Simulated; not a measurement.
Consider a 16-atom cell of Ga(P,As,Sb) started in the zinc blende structure, site fractions P 0.375, As 0.250, Sb 0.375, short-range order -0.14 among the nearest mixed sites (0 is random, a negative value favours unlike neighbours), space group Cm at the end. Its start:

```xyz
16
Lattice="-0.0028 5.8089 5.7935 5.8009 -0.0102 5.8009 5.7935 5.8089 -0.0028" Properties=species:S:1:pos:R:3 pbc="T T T"
Ga     0.1098    -0.0002     0.1098
Ga     2.9528     2.7522     0.0268
Ga     2.7927     0.0935     2.7927
Ga     5.8491     2.8629     2.7169
Ga     0.0268     2.7522     2.9528
Ga     2.9218     5.9256     2.9218
Ga     2.7169     2.8629     5.8491
Ga     5.7808     6.0050     5.7808
P      1.4472     1.4680     1.4472
As     4.3223     4.3702     1.4460
Sb     4.3758     1.4510     4.3758
Sb     7.2470     4.3215     4.3875
As     1.4460     4.3702     4.3223
P      4.3338     7.2540     4.3338
Sb     4.3875     4.3215     7.2470
P      7.2477     7.2279     7.2477
```

The mixing enthalpy is taken against the end members in the zinc blende type, relaxed in the same cell and mesh.

These are PBE (plane waves to 420 eV, PAW) values and carry that method's errors. Spin–orbit coupling is left out; with elements this heavy it can move edges by tenths of an eV. Its k-point mesh 4×4×4, Fermi–Dirac width 0.01 eV.

```tsv
end member	weight	volume per atom (Å³)	PBE gap (eV)
GaP	0.375	20.88	1.57
GaAs	0.250	23.70	0.16
GaSb	0.375	30.08	0.00
```

Problem. Predict the alloy's volume, bond lengths, mixing enthalpy and gap.

Solution. 
| Item | Result |
|---|---|
| volume per atom | 24.86 Å³ |
| Ga–Sb bonds (within 1.22 times the sum of covalent radii) | 2.616 Å on average, from 2.587 to 2.646 (12) |
| Ga–P bonds (within 1.22 times the sum of covalent radii) | 2.450 Å on average, from 2.375 to 2.528 (12) |
| As–Ga bonds (within 1.22 times the sum of covalent radii) | 2.520 Å on average, from 2.480 to 2.562 (8) |
| mixing enthalpy per site of the mixed sublattice | 124 meV |
| departure of the mean lattice parameter from Vegard's line | under 0.15 %, inside the noise of the relaxations |
| PBE gap over the mesh and listed points off it | closed or nearly so |
